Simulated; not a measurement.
Defect migration in InF3 (R-3c): F vacancy, charge state +1. Calculation: PBE, PAW (plane waves to 420 eV).

96-site cell at the relaxed PBE lattice, the Γ point alone, smearing 0.01 eV, spin-restricted, no finite-size correction. No zero-point or tunnelling terms. The charge state is imposed; whether it is stable for some Fermi level was not computed. Forms of the defect that were not tried may lie lower.

Barriers: single points on a 2×2×2 k-point mesh shifted by half a step along c at the bands' geometries.

A. a nearby F atom hops onto the vacant site; the atom moves 2.80 Å along (0.32, 0.26, 0.16) of the unit cell; the moving atom starts with neighbours In at 2.07, In at 2.16 Å and ends with In at 2.06, In at 2.16 Å; saddle order not checked.
B. a nearby F atom hops onto the vacant site; the atom moves 3.17 Å along (-0.43, -0.12, 0.16) of the unit cell; the moving atom starts with neighbours 2 In at 2.10 Å and ends with 2 In at 2.10 Å; saddle order not checked.
C. a nearby F atom hops onto the vacant site; the atom moves 2.76 Å along (0.18, 0.56, 0.00) of the unit cell; the moving atom starts with neighbours In at 2.07, In at 2.15 Å and ends with In at 2.07, In at 2.14 Å; saddle order not checked.

**Question.** Order them by forward barrier (lowest first) at the level PBE, PAW.

**Answer.** C (0.53 eV), A (0.60 eV), B (1.04 eV)
